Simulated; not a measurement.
# A computed series for CoPdO2: response to strain

Take CoPdO2 (space group R-3m, No. 166; a = 2.8623 Å, c = 17.8530 Å (hexagonal axes); not spin-polarised; relaxed with 0.1 eV smearing) as the base. Axes: x lies along a and z along c of the hexagonal cell.

Strains are applied to the cell and any free atomic positions relax; under biaxial strain the out-of-plane vector relaxes too; under stress the whole cell relaxes.

Levels (PAW): PBE (420 eV, no spin-orbit coupling); r2SCAN (500 eV, scalar-relativistic without spin-orbit coupling).

The base cell above is that of PBE; each level relaxes its own structures.

Notes on the quantities. energy relative to the base: free energy F.

```csv
case,"energy relative to the base, PBE","energy relative to the base, r2SCAN"
"biaxial strain +2.11 %, plane normal [001], relaxed out of plane",+9.7 meV/atom,(withheld)
isotropic strain +1.40 %,+11 meV/atom,(withheld)
"uniaxial stress, 8 GPa tension along x",+9.6 meV/atom,+7.7 meV/atom
tensor shear ε_yz = −0.58 %,+0.3 meV/atom,+0.3 meV/atom
```

Problem. Some entries are withheld; estimate them.

Solution. 
- biaxial strain +2.11 %, plane normal [001], relaxed out of plane, energy relative to the base, r2SCAN: +11 meV/atom
- isotropic strain +1.40 %, energy relative to the base, r2SCAN: +12 meV/atom

The two levels differ by at most about 1.9 meV/atom. They put the cases in the same order.

Beyond what the load breaks, stability against distortions was not tested. Starting moments died away, wholly or in part, for the base; another magnetic solution may exist. No Hubbard U is applied and the magnetic state is the run's own (CoPdO2 not spin-polarised; CoPdO2 non-magnetic); small cells can't hold the antiferromagnetic order that many such compounds have, so gaps and moments can be off. The final runs are not spin-polarised. An odd electron count without spin: CoPdO2.
